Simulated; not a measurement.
**CdSe, element substitutions**

The reference is CdSe in the wurtzite structure (space group P6_3mc, No. 186; a = 4.3397 Å, c = 7.0783 Å).

Each row replaces one element on all its sites; cell and atoms are relaxed.

All numbers come from Kohn–Sham DFT with the r2SCAN functional, run with PAW and 500 eV plane waves, scalar-relativistic without spin-orbit coupling, earlier PAW set.

Task: Only one of these keeps a band gap. Which?
(A) Se → Rh
(B) Se → W
(C) Cd → Si

Result: C, Cd → Si. Computed: Se → W: zero; Se → Rh: zero; Cd → Si: 0.20 eV

With W present, leaving out spin-orbit coupling can change the band edges. Stability against distortions was not tested. As relaxed here, CdW, CdRh and SiSe are hypothetical phases, not in the database extracts checked. All final runs are without spin polarisation. CdW (to P6_3/mmc), CdRh (to P6_3/mmc) and SiSe changed shape or symmetry markedly on relaxing and may have left the parent's structure type. CdRh has a high density of states at the Fermi level and may be magnetic at this level. The zero or small gap of SiSe can change with the level of theory.
